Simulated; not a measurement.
Start from TiAl (space group P4/mmm, No. 123; a = 2.797 Å, c = 4.032 Å). Axes: x, y, z lie along a, b, c of the conventional cell.

Level of theory: PBEsol, PAW, cutoff 420 eV, scalar-relativistic without spin-orbit coupling.

Base values:

- Shortest interatomic distance = 5.286 bohr
- Pressure = 0.0 GPa

Perturbation: uniaxial strain ε_yy = +4.86 %, all other strain components held at zero, atoms relaxed at fixed cell.

Q: What does the calculation give for the pressure after the change?

A: The pressure (mean of the normal stresses, compression positive) goes from zero to -5.1 GPa.

Whether these cells are dynamically stable was not tested. All final runs are without spin polarisation.
